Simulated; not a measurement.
## PBE against PBEsol: hypothetical CsCl type SiGe, biaxial strain +1.20 %, plane normal [110], relaxed out of plane

Take SiGe in the CsCl type structure (space group Pm-3m, No. 221; a = 3.245 Å; a hypothetical phase, not in the database extracts checked; relaxed with 0.1 eV smearing) as the base. Axes: x, y, z lie along the cube axes.

(Cell as relaxed with PBE.)

Levels (PAW): PBE (420 eV, spin-orbit coupling left out); PBEsol (420 eV, no spin-orbit coupling).

Each level relaxes its own structure.

| base | PBE | PBEsol |
|---|---|---|
| volume per atom | 17.08 Å³ | 16.39 Å³ |
| lattice parameter a | 3.245 Å | 3.200 Å |
| band gap | zero | zero |

One thing is altered: tensile biaxial strain of 1.20 % in the plane normal to [110], as in epitaxy on a mismatched substrate; the out-of-plane cell vector and the atoms relax.

| quantity | PBE | PBEsol |
|---|---|---|
| energy relative to the base (free energy F) | +0.4 meV/atom | +0.9 meV/atom |
| volume per atom | 17.17 Å³ | 16.50 Å³ |
| mean in-plane stress (compression positive) | -0.4 GPa | -0.7 GPa |

PBE's energy relative to the base lies 0.5 meV/atom below PBEsol's; PBE's volume per atom lies 0.67 Å³ above PBEsol's (4.1 %); PBE's in-plane stress lies 0.3 GPa above PBEsol's. Neither level is exact; PBEsol is the comparison here, not a measurement.

Whether these cells are dynamically stable was not tested. The final runs are not spin-polarised.
